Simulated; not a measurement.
**BeTe: biaxial strain +2.50 %, plane normal [111], relaxed out of plane**

The reference is BeTe in the zinc blende structure (space group F-43m, No. 216; a = 5.664 Å). Axes: x, y, z lie along the cube axes.

Now apply this change: tensile biaxial strain of 2.50 % in the plane normal to [111], as in epitaxy on a mismatched substrate; the out-of-plane cell vector and the atoms relax.

All numbers come from PBE (plane waves to 420 eV, PAW, without spin-orbit coupling). k-mesh 10×10×10 (Γ-centred); smearing 0.05 eV (Fermi–Dirac).

The space group goes from F-43m (No. 216) to R3m (No. 160) and the shortest interatomic distance is nearly the same (4.634 bohr against 4.635 bohr). The energy increases by 11 meV/atom and the pressure (mean of the normal stresses, compression positive) drops by 2.06 GPa (0.01 GPa → -2.05 GPa). The band gap falls by 0.08 eV (2.03 eV → 1.95 eV) and the gap character is indirect, Γ → F. The smallest direct gap decreases by 0.50 eV (3.64 eV → 3.14 eV) and the hole mass is 0.13 mₑ out of plane, 0.71 mₑ in plane (at Γ). The valence-band top at Γ (three highest levels, from the VBM) changes from 0.00, 0.00, 0.00 eV to 0.00, -0.21, -0.21 eV and the out-of-plane strain comes out as -0.92 %. The ratio −ε⊥/ε∥ amounts to 0.37 and the mean in-plane stress (compression positive) amounts to -3.1 GPa.

Spin-orbit coupling, missing from the scalar runs, can matter with Te. Masses are band curvatures over ±0.01 Å⁻¹ around the edge. No phonon test of stability was made. Labels are those of the standard path for the cell's own space group.

The program is a first-principles code.
